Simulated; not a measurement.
## A computed series for Be: response to strain

Take Be in the hcp (Mg type) structure (space group P6_3/mmc, No. 194; relaxed with 0.1 eV smearing) as the base.

```yaml
crystal:
  lattice:
    - [2.26274, 0.00000, 0.00000]
    - [-1.13137, 1.95959, 0.00000]
    - [0.00000, 0.00000, 3.56641]
  atoms:
    - { symbol: Be, position: [0.33333, 0.66667, 0.75000] }
    - { symbol: Be, position: [0.66667, 0.33333, 0.25000] }
```

Cartesian axes are those of the cell as printed.

Strains are applied to the cell and any free atomic positions relax; under biaxial strain the out-of-plane vector relaxes too.

Levels (PAW): PBE (420 eV, no spin-orbit coupling); r2SCAN (500 eV, scalar-relativistic without spin-orbit coupling).

The base cell above is that of PBE; each level relaxes its own structures.

Notes on the quantities. pressure: mean of the normal stresses, compression positive.

```csv
case,"pressure, PBE","pressure, r2SCAN"
"biaxial strain −0.51 %, plane normal [001], relaxed out of plane",1.2 GPa,[?]
"biaxial strain +2.38 %, plane normal [001], relaxed out of plane",-4.8 GPa,-5.1 GPa
isotropic strain −5.21 %,25.8 GPa,26.1 GPa
isotropic strain +2.77 %,-8.8 GPa,-8.9 GPa
uniaxial strain ε_yy = −1.75 %,2.2 GPa,[?]
uniaxial strain ε_zz = −0.83 %,1.1 GPa,1.1 GPa
tensor shear ε_xy = −0.46 %,0.0 GPa,0.0 GPa
"strain tensor (xx, yy, zz, yz, xz, xy) = (+0.15, −0.65, −0.69, −0.44, −0.84, −0.52) %",1.6 GPa,1.6 GPa
"strain tensor (xx, yy, zz, yz, xz, xy) = (−0.46, +1.68, +0.15, +0.90, −0.19, −2.18) %",-1.4 GPa,[?]
tensor shear ε_yz = +0.68 %,0.0 GPa,[?]
"strain tensor (xx, yy, zz, yz, xz, xy) = (−1.18, −0.95, +0.64, −0.02, +0.13, +0.13) %",1.7 GPa,[?]
tensor shear ε_xy = −0.44 %,0.0 GPa,[?]
```

Task: What belongs in the blanks?

Result: 
- biaxial strain −0.51 %, plane normal [001], relaxed out of plane, pressure, r2SCAN: 1.2 GPa
- uniaxial strain ε_yy = −1.75 %, pressure, r2SCAN: 2.2 GPa
- strain tensor (xx, yy, zz, yz, xz, xy) = (−0.46, +1.68, +0.15, +0.90, −0.19, −2.18) %, pressure, r2SCAN: -1.4 GPa
- tensor shear ε_yz = +0.68 %, pressure, r2SCAN: 0.0 GPa
- strain tensor (xx, yy, zz, yz, xz, xy) = (−1.18, −0.95, +0.64, −0.02, +0.13, +0.13) %, pressure, r2SCAN: 1.8 GPa
- tensor shear ε_xy = −0.44 %, pressure, r2SCAN: 0.0 GPa

The two levels differ by at most about 0.3 GPa. They put the cases in the same order.

Stability against distortions was not tested.
